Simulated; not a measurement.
The reference is SiO$_{2}$ (space group P3_121, No. 152; a = 5.0204 Å, c = 5.5090 Å).

All numbers come from PBE (PAW; 420 eV plane waves; without spin-orbit coupling), earlier PAW set.

Before the change:

The lattice parameter a comes out as 5.020 Å. The gap character is indirect, K → Γ. The band gap is 5.68 eV.

Modification: full substitution O → S; the structure is relaxed again.

Tabulated Pauling electronegativity and covalent radius: O 3.44, 0.66 Å; S 2.58, 1.05 Å.

Problem. How does this affect the lattice parameter a?

Solution. The lattice parameter a increases by 0.802 Å (5.020 Å → 5.822 Å).

Problem. What happens to the gap character?

Solution. The gap character goes from indirect, K → Γ to indirect, M → k = (0, 0, 0.200) in the run's primitive reciprocal basis.

Problem. What does the calculation give for the band gap after the change?

Solution. The band gap drops by 3.20 eV (5.68 eV → 2.48 eV).

Stability against distortions was not tested. As relaxed here, SiS2 is a hypothetical phase, not in the database extracts checked.
